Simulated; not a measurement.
# NiAs-type CoSb

Calculation: r²SCAN+SOC (plane waves, PAW).

Numerical settings: plane-wave cutoff 560 eV, 18×18×12 k mesh (along the axes of the cell as run), Fermi–Dirac smearing 0.05 eV, PAW data made under PBE.

Cell (relaxed at this level):

```yaml
crystal:
  lattice:
    - [1.92426, -3.33292, 0.00000]
    - [1.92426, 3.33292, 0.00000]
    - [0.00000, 0.00000, 5.15545]
  atoms:
    - { symbol: Co, position: [0.00000, 0.00000, 0.50000] }
    - { symbol: Co, position: [0.00000, 0.00000, 0.00000] }
    - { symbol: Sb, position: [0.33333, 0.66667, 0.25000] }
    - { symbol: Sb, position: [0.66667, 0.33333, 0.75000] }
```

For NiAs-type CoSb, the bulk modulus B0 is 144 GPa, the band gap is none and the pressure derivative B′ of the bulk modulus is 4.8.

Note: the bulk modulus comes from volumes at which shape and atoms were relaxed.

The program is a code for electronic structure.
